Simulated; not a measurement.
We look at the energy of one form of CaTiO3 over another. The value is E(A) − E(B), in meV per atom.

A: CaTiO3 (Im-3), 20 atoms in the cell; this is a structure built by hand that this text hasn't matched to a measured one; spin state with PBE: run without spin, k-point mesh 6×6×6 on the run's own vectors.
```
CELL_PARAMETERS angstrom
     -3.86017     3.86017     3.86017
      3.86017    -3.86017     3.86017
      3.86017     3.86017    -3.86017
ATOMIC_POSITIONS crystal
  Ca 0.00000 0.00000 0.00000
  Ca 0.00000 0.50000 0.50000
  Ca 0.50000 0.00000 0.50000
  Ca 0.50000 0.50000 0.00000
  Ti 0.00000 0.50000 0.00000
  Ti 0.00000 0.00000 0.50000
  Ti 0.50000 0.00000 0.00000
  Ti 0.50000 0.50000 0.50000
  O  0.06630 0.78563 0.28067
  O  0.71933 0.93370 0.21437
  O  0.28067 0.49505 0.21437
  O  0.28067 0.06630 0.78563
  O  0.71933 0.50495 0.78563
  O  0.21437 0.28067 0.49505
  O  0.78563 0.28067 0.06630
  O  0.49505 0.21437 0.28067
  O  0.78563 0.71933 0.50495
  O  0.21437 0.71933 0.93370
  O  0.93370 0.21437 0.71933
  O  0.50495 0.78563 0.71933
```

B: CaTiO3 (cubic perovskite, Pm-3m), 5 atoms in the cell; spin state with PBE: run without spin, k-point mesh 10×10×10 on the run's own vectors.
```yaml
crystal:
  lattice:
    - [3.88236, 0.00000, 0.00000]
    - [0.00000, 3.88236, 0.00000]
    - [0.00000, 0.00000, 3.88236]
  atoms:
    - { symbol: Ca, position: [0.00000, 0.00000, 0.00000] }
    - { symbol: Ti, position: [0.50000, 0.50000, 0.50000] }
    - { symbol: O, position: [0.50000, 0.50000, 0.00000] }
    - { symbol: O, position: [0.50000, 0.00000, 0.50000] }
    - { symbol: O, position: [0.00000, 0.50000, 0.50000] }
```

Plane-wave PAW calculations with the program, its PAW set soft_1, cutoff 420 eV. The structures are at rest with PBE; other levels are single points on them. Neutral cells; Fermi-Dirac smearing of at most 0.05 eV in the solids, energies taken to zero width. The lattices are those relaxed with PBE, so at other levels the solids can be strained. Larger cells are relaxed from a start prepared with the learned potential CHGNet, on a coarser mesh till forces fall under 0.03 eV/Å, which some starts already meet. Space groups of crystals are read within 0.01 Å. No zero-point or thermal terms. The structures are the rest points that the relaxations reached, not proven lowest. No phonons were computed, so the higher form may be unstable once its symmetry is let go.

Question: Give the value at the level LDA.

Answer: -51 meV/atom for A less B, so CaTiO3 (Im-3) (A) lies lower.
